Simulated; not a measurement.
**Step by step: energy of one form of SiC over another**

Consider the energy of one form of SiC over another. The value is E(A) − E(B), in meV per atom.

A: SiC (NiAs type, P6₃/mmc), 4 atoms in the cell; this is a structure built by hand that this text hasn't matched to a measured one.
```xyz
4
Lattice="2.8707 0.0000 0.0000 -1.4353 2.4861 0.0000 0.0000 0.0000 4.7534" Properties=species:S:1:pos:R:3 pbc="T T T"
Si     0.0000     0.0000     0.0000
Si     0.0000     0.0000     2.3767
C      0.0000     1.6574     1.1883
C      1.4353     0.8287     3.5650
```

B: SiC (rock salt, Fm-3m), 2 atoms in the cell; this is a structure built by hand that this text hasn't matched to a measured one.
```
CELL_PARAMETERS angstrom
      0.00000     2.02766     2.02766
      2.02766     0.00000     2.02766
      2.02766     2.02766     0.00000
ATOMIC_POSITIONS crystal
  Si 0.00000 0.00000 0.00000
  C  0.50000 0.50000 0.50000
```

Setting: static, neutral cells (PAW) whose structures rest at the PBE level. The program runs with its default PAW set. Other levels take these structures. The lattices are those relaxed with PBE, so at other levels the solids can be strained. A dispersion term (D3(BJ), or D4 for r2SCAN) was computed beside these levels and is taken off wherever the name lacks it.

Total energies of the cells in eV, at zero smearing width. They compare only within one column; the weights balance every element.

```
cell                atoms  weight       r2SCAN
------------------  -----  ------  -----------
A: SiC (NiAs type)      4      +1  -1779.24887
B: SiC (rock salt)      2      −2   -889.68076
```

r2SCAN: (-1779.24887) − 2 × (-889.68076) = 0.113 eV; dividing by 4 atoms gives 28 meV/atom.

What follows from the r2SCAN value: Against the thermal energy at 300 K, k_BT = 25.9 meV, the difference of 28.2 meV per atom is 1.1 k_BT. To turn the order at 1000 K, where k_BT = 86.2 meV, the higher one would need 0.33 k_B per atom more entropy.
